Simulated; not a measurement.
A structure of MoSe2 on MoSe2 (MoSe2 trigonal-prismatic (1H); facing atoms over hollows or bridges) off equilibrium:

```yaml
crystal:
  lattice:
    - [3.28228, 0.00000, 0.00000]
    - [-1.64114, 2.84254, 0.00000]
    - [0.00000, 0.00000, 27.98000]
  atoms:
    - { symbol: Se, position: [0.66667, 0.33333, 0.32166] }
    - { symbol: Mo, position: [0.33333, 0.66667, 0.38134] }
    - { symbol: Se, position: [0.66667, 0.33333, 0.44103] }
    - { symbol: Se, position: [0.83333, 0.33333, 0.55897] }
    - { symbol: Mo, position: [0.50000, 0.66667, 0.61866] }
    - { symbol: Se, position: [0.83333, 0.33333, 0.67834] }
```

Method: PBE+D3(BJ) (plane waves to 420 eV, PAW). Spin–orbit coupling is left out; the runs are not spin-polarised. Its k-point mesh 12×12×1, Fermi–Dirac width 0.01 eV. A dipole correction is on.

### Question
What forces act on the atoms (eV/Å, in the order given)?

### Answer
| atom | Fx | Fy | Fz |
|---|---|---|---|
| Se1 | 0.002 | 0.001 | -0.075 |
| Mo2 | -0.019 | 0.000 | -0.011 |
| Se3 | -0.084 | -0.001 | -0.104 |
| Se4 | 0.084 | -0.001 | 0.104 |
| Mo5 | 0.019 | 0.000 | 0.011 |
| Se6 | -0.002 | 0.001 | 0.075 |
